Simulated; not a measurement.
SiO2 under a change: pressure 3 GPa

The parent structure is SiO2 (space group Pbcn, No. 60; a = 4.081 Å, b = 5.041 Å, c = 4.496 Å; a model cell, its experimental status unchecked).

Now apply this change: a hydrostatic pressure of 3 GPa.

Method: PBEsol (PAW; 420 eV plane waves; without spin-orbit coupling). Settings: 7×5×6 k-points, 0.05 eV Fermi–Dirac smearing.

* **Density**: 4.36 g/cm³ (base 4.31 g/cm³)
* **Shortest interatomic distance**: 1.764 Å (base 1.769 Å)
* **Enthalpy H = E + PV relative to the base's energy**: +0.14 eV/atom
* **Band gap**: 5.79 eV (an upper bound: an edge found on the path is not a true extremum; the base alone) (base 5.63 eV)

Final structure:

```
SiO2
1.0
    4.06692     0.00000     0.00000
    0.00000     5.02491     0.00000
    0.00000     0.00000     4.48341
Si O
4 8
Direct
  0.00000   0.65214   0.25000
  0.50000   0.84786   0.75000
  0.50000   0.15214   0.25000
  0.00000   0.34786   0.75000
  0.76796   0.38303   0.08024
  0.73204   0.11697   0.58024
  0.73204   0.88303   0.08024
  0.76796   0.61697   0.58024
  0.23204   0.61697   0.91976
  0.26796   0.88303   0.41976
  0.26796   0.11697   0.91976
  0.23204   0.38303   0.41976
```

Load acts through the strain it causes; cell and atoms are relaxed under it. No phonon test of stability was made. The base started in Pca2_1 and relaxed to Pbcn at this level.
